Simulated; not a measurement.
zinc blende BeTe, (001) cell, strained to MgSe (held in plane at the lattice of MgSe): strain +5.85 and +5.85 % in plane, -4.68 % along the normal after relaxing.

```yaml
crystal:
  lattice:
    - [4.23929, 0.00000, 0.00000]
    - [0.00000, 4.23929, 0.00000]
    - [0.00000, 0.00000, 5.39897]
  atoms:
    - { symbol: Be, position: [0.00000, 0.00000, 0.00000] }
    - { symbol: Te, position: [0.50000, 0.00000, 0.25000] }
    - { symbol: Be, position: [0.50000, 0.50000, 0.50000] }
    - { symbol: Te, position: [0.00000, 0.50000, 0.75000] }
```

Levels used, each named beside its values: PBE (plane waves to 420 eV, PAW); r2SCAN (plane waves to 500 eV, PAW); PBE with spin-orbit coupling (plane waves to 420 eV, PAW); HSE06 (plane waves to 420 eV, PAW). Geometries and values that name no level are of the first. Values not marked SOC have no spin–orbit coupling. Its k-point mesh 7×7×6, Fermi–Dirac width 0.01 eV. HSE06 ran on meshes of its own (5×5×4); its edges and gaps are taken over the mesh and over extra points off it, mostly where PBE has its edges.

All levels ran on one geometry.

```tsv
level	mesh	gap (eV)	valence edge over the mean potential (eV)	conduction edge (eV)
PBE	7×7×6	1.52	0.78	2.30
r2SCAN	7×7×6	1.85	0.61	2.46
HSE06	5×5×4	2.17	0.34	2.51
PBE+SOC	7×7×6	1.33	0.97	2.30
```
